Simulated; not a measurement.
**What pressure 4.5 GPa does to PbTiO3**

The reference is PbTiO3 in the cubic perovskite structure (space group Pm-3m, No. 221; a = 3.967 Å).

Modification: a hydrostatic pressure of 4.5 GPa.

Computed with Kohn–Sham DFT with the PBE functional, run with PAW and 420 eV plane waves, no spin-orbit coupling, earlier PAW set. Settings: 8×8×8 k-points, 0.05 eV Fermi–Dirac smearing.

```tsv
quantity	base	changed	shift
density	8.06 g/cm³	8.26 g/cm³	+0.20 g/cm³
lattice parameter a	396.7 pm	393.4 pm	-3.24 pm
shortest interatomic distance	198.3 pm	196.7 pm	-1.6 pm
band gap	1.66 eV	1.63 eV	-0.03 eV
width of the top valence band	1.20 eV	1.28 eV	+0.08 eV
```

Final structure:

```yaml
crystal:
  lattice:
    - [3.93416, 0.00000, 0.00000]
    - [0.00000, 3.93416, 0.00000]
    - [0.00000, 0.00000, 3.93416]
  atoms:
    - { symbol: Pb, position: [0.00000, 0.00000, 0.00000] }
    - { symbol: Ti, position: [0.50000, 0.50000, 0.50000] }
    - { symbol: O, position: [0.00000, 0.50000, 0.50000] }
    - { symbol: O, position: [0.50000, 0.50000, 0.00000] }
    - { symbol: O, position: [0.50000, 0.00000, 0.50000] }
```

Cost of the whole job for the changed cell (relaxation, final SCF and bands): about 40 core-seconds (a rough figure).

Spin-orbit coupling, missing from the scalar runs, can matter with Pb. Load acts through the strain it causes; cell and atoms are relaxed under it. Stability against distortions was not tested. The final runs are not spin-polarised. Many cubic perovskites are stable only at high temperature; tilts and polar distortions were not tested. This is not the structure that PbTiO3 has at room temperature and ambient pressure.
